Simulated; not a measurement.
F interstitial in beta Ga2O3 (start: void with 3O nearest, no. 2; 120-site cell, 2×2×2 shifted sampling). Computed with PBE, PAW (plane waves to 420 eV). Total energies of the localised charge states, counted from that of charge 0, and their image corrections (point charge with alignment); the host's valence-band maximum lies at 7.561 eV on the cells' energy zero and its gap is 2.01 eV.

```tsv
charge	moment (μB)	E − E(first) (eV)	correction (eV)
0	1.0	0.000	0.008
−1	not spin-polarised	7.859	0.058
```

Task: Derive the transition levels above the valence-band maximum and say which of them are thermodynamic.

Result: A level is the Fermi energy at which two charges have equal formation energy: ε(q/q′) = [E(q′) + corr(q′) − E(q) − corr(q)] / (q − q′) − E_VBM.
ε(0/−1) = [(7.859 + 0.058) − (0.000 + 0.008)] / 1 − 7.561 = 0.35 eV
Thermodynamic levels at least 0.1 eV inside the gap: (0/−1) at 0.35 eV. They hold to tenths of an eV in this cell. Only the charges listed were compared. At charge +1 the carrier sat in host band states, shallow at most. The geometries come from one start. Flagged in the runs: a host whose relaxation on this sampling wasn't shown to rest.
